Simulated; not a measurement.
A geometry from early in the relaxation of a constructed model of the (111) surface of fcc Au, a pseudomorphic layer of Al in the other hollow (bottom of the slab: a bare face, its two planes held).

```xyz
7
Lattice="2.9396 0.0000 0.0000 -1.4698 2.5458 0.0000 0.0000 0.0000 30.5000" Properties=species:S:1:pos:R:3 pbc="T T T"
Au     0.0000     1.6972     8.2061
Au     1.4698     0.8486    10.6062
Au     0.0000     0.0000    12.9641
Au     0.0000     1.6972    15.3337
Au     1.4698     0.8486    17.7379
Au     0.0000     0.0000    20.3220
Al     1.4698     0.8486    22.4873
```

Slab: 7 atoms, 14.1 Å thick at the start; k 15x15x1, smearing 0.1 eV, dipole-corrected; one frame; start symmetry kept, larger cells not searched; no spin, no spin-orbit, no U.

Which of the free atoms feel forces over three tenths of the largest in PBE run with an electronic-structure code, and what are they? Held atoms (counted from 1): 1, 2.



```csv
atom,Fx (eV/Å),Fy,Fz
Au5,0.00,0.00,0.24
Au6,0.00,0.00,-0.23
```
